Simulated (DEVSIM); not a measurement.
Structure: In0.49Ga0.51P p-n junction from an implanted or diffused profile, at 300 K.

Layer 1 from the left is In0.49Ga0.51P, thickness (μm) 17.0, Nd (cm⁻³) 1.1e14, τn (s) 1.9e-9, τp (s) 1.9e-9.

Added acceptor profile: 1.7e17 cm⁻³ × exp(−(x − 0.14 μm)²/(2·(0.091 μm)²)). Left contact: ohmic. Right contact: ohmic. Voltage is applied to the left contact. Recombination: SRH at mid-gap. Mobility is constant in doping.

Constants are typed, rounded textbook-type inputs, not results; the design itself was drawn at random and stands for no fabricated device. Values at 300 K.

In0.49Ga0.51P: gap (eV) 1.89, affinity (eV) 4, permittivity 11.8, Nc (cm⁻³) 9e17, Nv (cm⁻³) 1.3e19, μn (cm²/Vs) 1500, μp (cm²/Vs) 80.

Simulated with DEVSIM: 1D drift-diffusion, Boltzmann statistics, complete ionisation; no tunnelling, impact ionisation, image-force lowering or self-heating.

What does the simulation give for the potential step across the device at zero bias, the dark forward voltage at 1 A/cm²?

potential step across the device at zero bias 1.514 V; dark forward voltage at 1 A/cm² 1.442 V.
